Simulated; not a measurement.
Start of a relaxation of (InP)7/(CdS)7 zinc blende (110) superlattice on InP (CdS held in this type, which need not be the stable form):

```xyz
28
Lattice="4.2148 0.0000 0.0000 0.0000 5.9557 0.0000 0.0000 0.0000 29.4191" Properties=species:S:1:pos:R:3 pbc="T T T"
In     0.0000     0.0000     0.0000
P      2.1074     1.4889     0.0000
In     2.1074     2.9779     2.1074
P      0.0000     4.4668     2.1074
In     0.0000     0.0000     4.2148
P      2.1074     1.4889     4.2148
In     2.1074     2.9779     6.3221
P      0.0000     4.4668     6.3221
In     0.0000     0.0000     8.4295
P      2.1074     1.4889     8.4295
In     2.1074     2.9779    10.5369
P      0.0000     4.4668    10.5369
In     0.0000     0.0000    12.6442
P      2.1074     1.4889    12.6442
Cd     2.1074     2.9779    14.7456
S      0.0000     4.4668    14.7456
Cd     0.0000     0.0000    16.8410
S      2.1074     1.4889    16.8410
Cd     2.1074     2.9779    18.9363
S      0.0000     4.4668    18.9363
Cd     0.0000     0.0000    21.0317
S      2.1074     1.4889    21.0317
Cd     2.1074     2.9779    23.1270
S      0.0000     4.4668    23.1270
Cd     0.0000     0.0000    25.2224
S      2.1074     1.4889    25.2224
Cd     2.1074     2.9779    27.3177
S      0.0000     4.4668    27.3177
```

Method: PBE (plane waves to 420 eV, PAW). Spin–orbit coupling is left out. Its k-point mesh 6×4×1, Fermi–Dirac width 0.01 eV.

Held fixed: cell quantities a, b, angles; free forces relaxed under 0.02 eV/Å.

**Question.** What does it relax into, and how much energy is released?

**Answer.** The energy falls by 0.075 eV, and the end has space group Pmm2, which the start had and the run cannot lower.

```xyz
28
Lattice="4.2148 0.0000 0.0000 0.0000 5.9557 0.0000 0.0000 0.0000 29.3592" Properties=species:S:1:pos:R:3 pbc="T T T"
In     0.0000    -0.0174     0.0496
P      2.1074     1.4332    -0.0313
In     2.1074     2.8728     2.0928
P      0.0000     4.3648     2.0893
In     0.0000    -0.0969     4.1998
P      2.1074     1.3926     4.2049
In     2.1074     2.8811     6.3093
P      0.0000     4.3700     6.3093
In     0.0000    -0.0969     8.4187
P      2.1074     1.3926     8.4136
In     2.1074     2.8728    10.5257
P      0.0000     4.3648    10.5292
In     0.0000    -0.0174    12.5689
P      2.1074     1.4332    12.6498
Cd     2.1074     2.9908    14.6694
S      0.0000     4.5288    14.7283
Cd     0.0000     0.1100    16.8152
S      2.1074     1.5804    16.8293
Cd     2.1074     3.0830    18.9074
S      0.0000     4.5594    18.8980
Cd     0.0000     0.1018    20.9889
S      2.1074     1.5792    20.9889
Cd     2.1074     3.0830    23.0703
S      0.0000     4.5594    23.0797
Cd     0.0000     0.1100    25.1625
S      2.1074     1.5804    25.1484
Cd     2.1074     2.9908    27.3083
S      0.0000     4.5288    27.2494
```
